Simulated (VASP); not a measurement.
## KCl: band gap against strain

KCl (rock salt, Fm-3m, 30.535 Å³/atom and stress up to 0.03 GPa in the relaxed cell, cube axes along x, y and z) under an engineering shear γ in the xy plane. PBEsol in VASP (plane waves, PAW), 480 eV, 8×8×8 Γ-centred mesh, Gaussian smearing 0.05 eV; ions are relaxed, or left where forces stay under 0.02 eV/Å, within the symmetry of each cell. Gaps are the smallest on the run's k-mesh, which can miss an edge that lies off it, without spin-orbit coupling; in all rows the valence edge lies at Γ and the conduction edge at Γ.

Here s stands for strain and Eg for gap.

```
strain (%)  gap (eV)
----------  --------
0.00           5.086
0.50           5.081
1.00           5.076
1.50           5.071
3.00               ?
```

### Question
Using a straight line, estimate the missing Eg at s = 3.00 from the other rows, showing the fit.

### Answer
Means: s 0.75000, Eg 5.0785. About the means, the sum of products is -0.012500 and the sum of squares of s is 1.2500; the slope is their ratio. Least squares gives Eg = 5.0860 - 0.01000·s. Residuals (row less fit): 0.0000, 0.0000, 0.0000, 0.0000; standard error 0.0000 (degrees of freedom: 2). Over these rows the gap moves by about -1.0 eV per unit strain. At the withheld row, Eg = 5.0860 - 0.01000 × 3.0 = 5.0560 eV. The calculation gives 5.054 eV, 0.0020 eV below the prediction (6.2 % of the range of Eg with this row included). The row lies outside the fitted rows, so this is an extrapolation. The scatter of the fitted rows lies at the last printed digit.

Rows are the converged runs of the series near zero and its far end, less any whose ions stayed unrelaxed beside relaxed ones; series whose fitted rows scatter by over a few per cent of the range, as at a crossing or softening among them, aren't shown in this form. Most that stay on the fit to the last digits aren't either.
